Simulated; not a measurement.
A run: LiNbO3 with a change (isotropic strain −3.00 %); plane-wave PAW DFT at the PBE level (420 eV), no spin-orbit coupling.

Input:

Input:
```yaml
crystal:
  lattice:
    - [2.5170880362, 1.4532414553, 4.531360135]
    - [-2.5170880362, 1.4532414553, 4.531360135]
    - [0, -2.9064829106, 4.531360135]
  atoms:
    - { symbol: Li, position: [0.2807374525, 0.2807374525, 0.2807374525] }
    - { symbol: Li, position: [0.7807374525, 0.7807374525, 0.7807374525] }
    - { symbol: Nb, position: [0.9995021123, 0.9995021123, 0.9995021123] }
    - { symbol: Nb, position: [0.4995021123, 0.4995021123, 0.4995021123] }
    - { symbol: O, position: [0.1096041331, 0.3570948001, 0.720161502] }
    - { symbol: O, position: [0.720161502, 0.1096041331, 0.3570948001] }
    - { symbol: O, position: [0.3570948001, 0.720161502, 0.1096041331] }
    - { symbol: O, position: [0.220161502, 0.8570948001, 0.6096041331] }
    - { symbol: O, position: [0.8570948001, 0.6096041331, 0.220161502] }
    - { symbol: O, position: [0.6096041331, 0.220161502, 0.8570948001] }
basis: { ecutwfc: 420, ecutrho_ratio: 4, xc_grid: 2, fft_grid_basis: typed }
kpoints: { mp_grid: { grid: [8, 8, 8] } }
hamiltonian:
  xc: pbe
  dispersion: none
  pseudopotentials: { kind: paw }
scf: { occupations: { method: fermi_dirac, width: 0.05 }, convergence: { dr2_threshold: 0.000000001 } }
relax: { f_tol: 0.005, max_steps: 50 }
output: { forces: true, stress: true }
checkpoint: { write: state.ck, write_every: 1000 }
```

Output (explanatory and most iteration lines left out):

```
Relaxation: its limit of steps is 50 (relax.max_steps)
Pseudopotential: Li, paw, valence charge 3
Pseudopotential: Nb, paw, valence charge 13
Pseudopotential: O, paw, valence charge 6
Crystal: 10 atoms, lattice volume = 99.453 Å³
Basis set: ecut = 420 eV, 1911 PW (Γ), exchange–correlation on 72×72×72 points (8 copies of the dense FFT grid, shifted against one another)
Bands: 44, of which v1, the nominal top of the filled ones, is band 34 counted from 1 (33 counted from 0)
Symmetry: 6 space group operations
Space group: R3c (ITA 161), of the structure as read, at distance tolerance 4.6e-5 Å
k-points: 65 of 512 (time reversal used)
Functional: x = pbe(κ = 0.804, μ = 0.2195149727645171), c = pbe(β = 0.06672455060314922)
SCF iter   1: F=—  HF=-12928.871238 eV  |F-HF|=—  |Δ(HF+E_count)|=         —  Δρ=1.87e-3  dr2=1.61e-3  ethr=1.77e-3  ⟨swp⟩=6.2  Hψ=11851  notcnv=0  defer=6
SCF iter   2: F=—  HF=-12928.872337 eV  |F-HF|=—  |Δ(HF+E_count)|=   1.10e-3  Δρ=9.79e-4  dr2=3.60e-4  ethr=2.37e-6  ⟨swp⟩=2.0  Hψ=4964  notcnv=0  defer=20
SCF 1 converged in 8 iterations: F = -12928.873043 eV  dr2 = 8.23e-11
relax step   1: F+E_penalty+E_count = -12928.87304348 eV  Δ(F+E_penalty+E_count) = +0.000e0 eV  max|allowed force component| = 1.303e0 eV/Å  Δτ_max = 0.0000 Å  (8 SCF iters, accepted)
Crystal: 10 atoms, lattice volume = 99.453 Å³
SCF iter   1: F=—  HF=-12929.141947 eV  |F-HF|=—  |Δ(HF+E_count)|=         —  Δρ=6.71e-3  dr2=6.20e-2  ethr=8.86e-5  ⟨swp⟩=1.0  Hψ=8981  notcnv=0  defer=260
SCF iter   2: F=—  HF=-12929.128228 eV  |F-HF|=—  |Δ(HF+E_count)|=   1.37e-2  Δρ=3.69e-3  dr2=1.51e-2  ethr=8.86e-5  ⟨swp⟩=2.0  Hψ=4155  notcnv=0  defer=260
SCF 2 converged in 8 iterations: F = -12929.123759 eV  dr2 = 6.12e-10
relax step   2: F+E_penalty+E_count = -12929.12375934 eV  Δ(F+E_penalty+E_count) = -2.507e-1 eV  max|allowed force component| = 4.034e-1 eV/Å  Δτ_max = 0.0579 Å  (8 SCF iters, accepted)
Crystal: 10 atoms, lattice volume = 99.453 Å³
SCF iter   1: F=—  HF=-12929.156944 eV  |F-HF|=—  |Δ(HF+E_count)|=         —  Δρ=3.19e-3  dr2=1.29e-2  ethr=2.30e-4  ⟨swp⟩=3.6  Hψ=6252  notcnv=0  defer=260
SCF iter   2: F=—  HF=-12929.154308 eV  |F-HF|=—  |Δ(HF+E_count)|=   2.64e-3  Δρ=1.75e-3  dr2=3.31e-3  ethr=1.90e-5  ⟨swp⟩=1.0  Hψ=3380  notcnv=0  defer=260
SCF 3 converged in 8 iterations: F = -12929.153384 eV  dr2 = 1.70e-10
relax step   3: F+E_penalty+E_count = -12929.15338369 eV  Δ(F+E_penalty+E_count) = -2.962e-2 eV  max|allowed force component| = 1.208e-1 eV/Å  Δτ_max = 0.0287 Å  (8 SCF iters, accepted)
Crystal: 10 atoms, lattice volume = 99.453 Å³
SCF iter   1: F=—  HF=-12929.155990 eV  |F-HF|=—  |Δ(HF+E_count)|=         —  Δρ=2.08e-3  dr2=2.77e-3  ethr=4.02e-5  ⟨swp⟩=2.2  Hψ=5863  notcnv=0  defer=260
SCF iter   2: F=—  HF=-12929.155582 eV  |F-HF|=—  |Δ(HF+E_count)|=   4.08e-4  Δρ=1.08e-3  dr2=6.99e-4  ethr=4.07e-6  ⟨swp⟩=1.0  Hψ=3380  notcnv=0  defer=260
SCF 4 converged in 8 iterations: F = -12929.155473 eV  dr2 = 1.03e-10
relax step   4: F+E_penalty+E_count = -12929.15547251 eV  Δ(F+E_penalty+E_count) = -2.089e-3 eV  max|allowed force component| = 3.073e-2 eV/Å  Δτ_max = 0.0151 Å  (8 SCF iters, accepted)
Crystal: 10 atoms, lattice volume = 99.453 Å³
SCF iter   1: F=—  HF=-12929.155879 eV  |F-HF|=—  |Δ(HF+E_count)|=         —  Δρ=8.05e-4  dr2=2.57e-4  ethr=6.41e-6  ⟨swp⟩=2.0  Hψ=5788  notcnv=0  defer=260
SCF iter   2: F=—  HF=-12929.155845 eV  |F-HF|=—  |Δ(HF+E_count)|=   3.34e-5  Δρ=4.16e-4  dr2=8.12e-5  ethr=3.79e-7  ⟨swp⟩=1.0  Hψ=3380  notcnv=0  defer=260
SCF 5 converged in 7 iterations: F = -12929.155822 eV  dr2 = 3.88e-10
relax step   5: F+E_penalty+E_count = -12929.15582176 eV  Δ(F+E_penalty+E_count) = -3.492e-4 eV  max|allowed force component| = 1.806e-2 eV/Å  Δτ_max = 0.0049 Å  (7 SCF iters, accepted)
[...]
SCF 6 converged in 6 iterations: F = -12929.155902 eV  dr2 = 1.37e-10
relax step   6: F+E_penalty+E_count = -12929.15590243 eV  Δ(F+E_penalty+E_count) = -8.067e-5 eV  max|allowed force component| = 4.594e-4 eV/Å  Δτ_max = 0.0014 Å  (6 SCF iters, accepted)
SCF converged after 6 iterations
Free energy (F): -12929.155902 eV
Internal energy: -12929.155902 eV  (E = F + TS)
E sigma→0 (E₀):  -12929.155902 eV
Fermi energy:    9.939276 eV
--- Forces (eV/Å), atoms counted from 1 ---
  atom   1  Li     0.00000000     0.00000000     0.00045994
  atom   2  Li     0.00000000     0.00000000     0.00045994
  atom   3  Nb     0.00000000     0.00000000    -0.00038507
  atom   4  Nb    -0.00000000     0.00000000    -0.00038507
  atom   5  O      0.00003348    -0.00006024    -0.00002405
  atom   6  O      0.00003542     0.00005912    -0.00002405
  atom   7  O     -0.00006891     0.00000112    -0.00002405
  atom   8  O      0.00006891     0.00000112    -0.00002405
  atom   9  O     -0.00003348    -0.00006024    -0.00002405
  atom  10  O     -0.00003542     0.00005912    -0.00002405
--- Stress (GPa, compression-positive) ---
       11.636675       0.000000      -0.000000
        0.000000      11.636675      -0.000000
       -0.000000      -0.000000      12.549053
  P = ⅓ Tr σ = 11.9408 GPa (119.408 kbar)
--- Relaxed structure (6 steps of the walk, 6 accepted, 0 SCFs on fresh bases) ---
  atoms:
    - { symbol: Li, position: [0.28247107852599773, 0.28247107852599773, 0.28247107852599773] }
    - { symbol: Li, position: [0.7824710785259978, 0.7824710785259978, 0.7824710785259978] }
    - { symbol: Nb, position: [0.9988213984364983, 0.9988213984364983, 0.9988213984364983] }
    - { symbol: Nb, position: [0.4988213984364984, 0.4988213984364984, 0.4988213984364984] }
    - { symbol: O, position: [0.09659346979576194, 0.37505859245762607, 0.7141554607841154] }
    - { symbol: O, position: [0.7141554607841154, 0.09659346979576189, 0.3750585924576261] }
    - { symbol: O, position: [0.3750585924576261, 0.7141554607841154, 0.096593469795762] }
    - { symbol: O, position: [0.21415546078411546, 0.8750585924576262, 0.5965934697957619] }
    - { symbol: O, position: [0.8750585924576262, 0.5965934697957619, 0.21415546078411546] }
    - { symbol: O, position: [0.5965934697957619, 0.21415546078411551, 0.8750585924576262] }
```

No phonon test of stability was made. The cell was made from LiNbO₃ (space group R3c, No. 161) by this change: isotropic strain −3.00 %.
